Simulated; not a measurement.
A junction of BeTe and ZnSe (zinc blende or diamond type) with the (110) plane, the lattice of BeTe, plain interfaces has a valence offset of -0.69 eV and a conduction offset of -1.12 eV (ZnSe less BeTe; cell of 7/7 layers).

Plane-wave PAW runs of the program at 420 eV without spin–orbit coupling: superlattices relaxed at PBE give the line-up of the potential, and HSE06 the edges of the strained bulks, on coarser meshes and at the points of PBE's edges. Conduction edges are the lowest valleys, and lattices are PBE's, which mostly lie over measured ones. Materials are held in the type named, stable or not, and perovskites are cubic and untilted by symmetry.

The pair is picked from cases where an offset moves by 0.05 eV or more; larger jumps than 0.2 eV per 1 % of strain, or 0.6 eV, are left out as doubtful line-ups.

Question: How do they change on going to the lattice of Ge, all else kept?

Answer: The valence offset moves by -0.09 eV to -0.78 eV, and the conduction offset moves by -0.10 eV to -1.22 eV.
